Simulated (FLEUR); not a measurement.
FLEUR run on N₂ (P6_3/mmc, 4 atoms in the cell): self-consistent single point.

Level of theory: PBEsol, all-electron FLAPW (FLEUR), scalar-relativistic valence in FLEUR.

```xyz
4
Lattice="4.1672 0.0000 0.0000 -2.0836 3.6089 0.0000 0.0000 0.0000 7.0060" Properties=species:S:1:pos:R:3 pbc="T T T"
N      0.0000     2.4060     2.3045
N      2.0836     1.2030     4.7015
N      2.0836     1.2030     5.8075
N      0.0000     2.4060     1.1985
```

Reference input (self-consistent single point, DFT, LDA (Vosko-Wilk-Nusair), all-electron FLAPW (FLEUR), scalar-relativistic valence): Kmax = 4.7 1/bohr; GmaxXC = 18.8 1/bohr; xcFunctional = vwn; jspins = 1; l_soc = F; mode = hist; fermiSmearingEnergy = 0.0001 Htr; mesh (inpgen div1-3) = 5 5 3; inpgen gamma flag = false; Gmax = 18.8 1/bohr; numbands = 0; maxIterBroyd = 15. This run's input differs from it in these lines:

```diff
@@ -16,3 +16,3 @@
 &comp jspins=1 /
-&exco xctyp='vwn' /
+&exco xctyp='PBEs' /
 &kpt div1=5 div2=5 div3=3 /
@@ -29,3 +29,3 @@
       <coreElectrons ctail="T" frcor="F" kcrel="0" coretail_lmax="0"/>
-      <xcFunctional name="vwn" relativisticCorrections="F"/>
+      <xcFunctional name="PBEs" relativisticCorrections="F"/>
       <magnetism jspins="1"/>
```

Output (repeated stretches shortened):

```
 Iteration:     1   Distance:      15.99670948 me/bohr^3
 Iteration:     2   Distance:      15.06479457 me/bohr^3
 Iteration:     3   Distance:       3.10968075 me/bohr^3
 Iteration:     4   Distance:       1.39769187 me/bohr^3
 Iteration:     5   Distance:       0.48961710 me/bohr^3
   [... 3 lines left out ...]
 Iteration:     9   Distance:       0.00514256 me/bohr^3
 Iteration:    10   Distance:       0.00020264 me/bohr^3
 Iteration:    11   Distance:       0.00005851 me/bohr^3
 Iteration:    12   Distance:       0.00000547 me/bohr^3
 Reset of history
 Run finished successfully
 Stop message:
   Structural relaxation: new displacements generated

[file out, last iteration]
             iter=     13
[...]
          total density-effective poten   -3.3650074758E+02
          total charge density-energy d   -2.6189045753E+01
 Updated energy parameters for spin:           1
[...]
 fermi energy and band-weighting factors:

[...]
FERMIE:
          first approx. to ef    (T=0)  :  -0.218438 htr   (energy of the highest occ. eigenvalue)
          number of occ. states  (T=0)  :        100
          first approx. to seigv (T=0)  :  -8.372546 htr
          sum of weights of occ. states :  10.000000
          sum of semicore charge        :   0.000000 e
FERHIS:  Fermi-Energy by histogram:
          bandgap                     :   0.263356 htr
   [... lines left out ...]
          charge neutrality (T=0)     :   0.000000    (zero if the highest occ. eigenvalue is "entirely" occupied)
 Direct bandgap for spin            1 :   0.27119878871735792       Htr
   [... lines left out ...]
 ---->    (input%tkb*entropy) TS=              0.0000000000 htr
 ---->    free energy=                      -217.9270655841 htr
      extrapolation for T->0
 ---->    total electron energy=            -217.9270655841 htr
 ***** TOTAL FORCES ON ATOMS *****
 TOTAL FORCE FOR ATOM TYPE=  1  X=  3.937   Y= -2.273   Z=  4.355
                       FX_TOT= 0.000000 FY_TOT= 0.000000 FZ_TOT=-0.015613
```

The run converged in 12 iterations. FLEUR gives forces in its relaxation mode, with a further iteration, so its stop message speaks of a relaxation. Against the reference run the largest force goes from 1.621 to 0.803 eV/Å and the gap on the mesh goes from 7.055 to 7.166 eV.

The starting cell comes from a database of computed structures (which also holds hypothetical and non-ambient phases and stackings), without a prior relaxation at this level. Values depend on the basis (sphere radii, cutoffs, local orbitals), which need not be converged.

Cost on one core of a shared machine: roughly 70 s.
